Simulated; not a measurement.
A periodic cell of NaCl (rock salt) whose third vector is tilted, so that it holds one planar fault; atoms relaxed along the normal.

```
CELL_PARAMETERS angstrom
      4.02871     0.00000     0.00000
     -2.01436     3.48896     0.00000
      2.35008     0.00000    19.73657
ATOMIC_POSITIONS crystal
  Na 0.44907 0.00000 0.94445
  Cl 0.87300 0.00000 0.21771
  Na 0.25602 0.66667 0.13253
  Cl 0.11162 0.66667 0.38009
  Na 0.49454 0.33333 0.29507
  Cl 0.63378 0.33333 0.05638
  Na 0.73321 0.00000 0.45735
  Cl 0.58887 0.00000 0.70480
  Na 0.97184 0.66667 0.61971
  Cl 0.82734 0.66667 0.86741
  Na 0.21045 0.33333 0.78208
  Cl 0.35025 0.33333 0.54243
```

k-points: Γ-centred 8×8×2 mesh; occupations: Fermi-Dirac, 0.050 eV; spin polarisation not allowed. Spin-orbit coupling is left out.

Task: By how much is the crystal slipped, and what fault energy does PBE give against the unslipped cell?

Result: On the {111} plane the upper crystal moved by 7/12 of 1/2<110>, a shift of (2.35, 0.00) Å; the fault energy is 382 mJ/m² at the held height of the stack.
